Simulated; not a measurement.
**A computed series for SiC: alloy series**

Consider SiC in the zinc blende structure (space group F-43m, No. 216; a = 4.3797 Å).

The other end (x = 1) is PdC in the zinc blende structure (space group F-43m, No. 216; a hypothetical phase, not in the database extracts checked): 13.02 Å³/atom, gap zero; this end may not be an ambient phase.

Pd replaces a fraction x of Si; each row is one arrangement (x, atoms in the cell, starting space group or random), fully relaxed.

The values are results of DFT with PBE, PAW potentials and a 420 eV plane-wave cutoff, no spin-orbit coupling, earlier PAW set, not measurements.

Notes on the quantities. mixing energy: to 0.01 eV only: unlike meshes or grids; against an end that may be hypothetical.

| case | mixing energy | shortest interatomic distance |
|---|---|---|
| base | – | 3.584 bohr |
| x(Pd) = 0.333, 6 atoms, P3m1 | +0.08 eV/atom | 3.505 bohr |
| x(Pd) = 0.333, 6 atoms, Imm2 | +0.22 eV/atom | 3.545 bohr |
| x(Pd) = 0.5, 8 atoms, Cm | +0.11 eV/atom | 3.488 bohr |
| x(Pd) = 0.667, 6 atoms, P3m1 | +0.05 eV/atom | 3.557 bohr |

These are small ordered cells, not random alloys; other orderings at the same x differ. Whether these cells are dynamically stable was not tested. The final runs are not spin-polarised. PdSi2C3 has a high density of states at the Fermi level and may be magnetic at this level.
